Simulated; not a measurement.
SiGe (model structure, started from the PtS type, P4₂/mmc, No. 131, 4 atoms in the cell): properties by level of theory

```csv
level (code),lattice parameter a (Å),lattice parameter c (Å),enthalpy of formation (eV/atom)
PBE,3.611,6.715,0.561
PBEsol,[?],6.655,[?]
PBE-D3(BJ),[?],6.681,0.560
```

What belongs in the gaps?


- PBEsol, lattice parameter a (Å): 3.556
- PBEsol, enthalpy of formation (eV/atom): 0.531
- PBE-D3(BJ), lattice parameter a (Å): 3.552

The program's density-functional and Hartree–Fock values are scalar-relativistic unless marked +SOC, with PAW data made under PBE.

Static lattice: no zero-point or thermal effects.

A model structure was made by putting elements into a prototype or built by hand; it is no filed structure, need not be a known phase, and can be a saddle point held by its symmetry.
